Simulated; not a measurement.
# Amorphous Si₂₆O₃₆C₈

A CHGNet melt-quench gave the starting glass, which DFT then relaxed. O atoms were pushed apart under 1.9 Å during the dynamics, to hinder bonds among them. The hot cell started wider than the set density and was brought back towards it in steps. It is the lowest in DFT energy of 2 quenches. It is a model cell: composition and starting density were chosen by hand, and all elements were melted together. No dispersion term was used.

Methods: PBE, scalar-relativistic without spin-orbit coupling; r2SCAN, scalar-relativistic without spin-orbit coupling; HSE06, scalar-relativistic without spin-orbit coupling. Geometry, pressure, stress and energy are those of the PBE run. Its sampling: a 2×2×2 Γ-centred mesh; Fermi-Dirac width 0.02 eV; no spin polarisation. Other functionals are single points at the zone centre (r2SCAN at 500 eV; exact exchange cut at the cell's faces), free to take moments where seeds were set. At PBE the levels at the empty edge of the gap are localised (band-tail or defect states), and the nearest spread-out levels lie 1.8 eV apart at the zone centre.

```json
{
  "number_of_atoms_in_the_cell": "70",
  "Density (held, not predicted)": "2.15 g/cm^3",
  "volume_per_atom": "15.46 Å^3",
  "Pressure on a 2×2×2 Γ-centred mesh": "-2.87 GPa",
  "Largest force and stress component on that mesh (the relaxation ran on the zone centre alone)": "0.11 eV/Å and 4.4 GPa",
  "Energy relative to alpha cristobalite + 6H silicon carbide (lowest mix at this level among the phases computed, not always the ambient ones)": "0.565 eV/atom",
  "Level gap on a 2×2×2 Γ-centred mesh (PBE)": "1.05 eV",
  "Level gap at the zone centre (PBE)": "1.18 eV",
  "Level spacing at the Fermi energy at the zone centre (r2SCAN, a state with unpaired spins)": "1.47 eV",
  "Level gap at the zone centre (HSE06)": "2.22 eV"
}
```

Cut-offs for bonds: Si-Si 2.60 Å, Si-O 2.04 Å, Si-C 2.19 Å, O-O 1.58 Å, O-C 1.64 Å, C-C 1.78 Å. Two cations that share two anions don't count as bonded, nor two that share one unless they lie closer than Si-Si 2.38 Å, Si-C 2.00 Å, C-C 1.63 Å.

```json
{
 "Mean coordination of Si": "3.77 (2 with 2, 3 with 3, 20 with 4, 1 with 5)",
 "Mean coordination of O": "2.00 (1 with 1, 34 with 2, 1 with 3)",
 "Mean coordination of C": "3.25 (1 with 2, 4 with 3, 3 with 4)",
 "Mean Si-O bond": "1.670 Å (spread 0.045 Å, 67 counted)",
 "Mean Si-Si bond": "2.438 Å (spread 0.090 Å, 8 counted)"
}
```

Its density started from a set value of 2.15 g/cm³. The quench (nominally 810 K/ps over its main leg) was far faster than any real one, so the model tends to hold more defects than a real film. One small periodic cell is one sample of the glass; other quenches scatter about these values. The volume was held where the preparation left it, at a PBE pressure of -2.9 GPa (tension). Stress components on the final sampling reach 4.4 GPa.
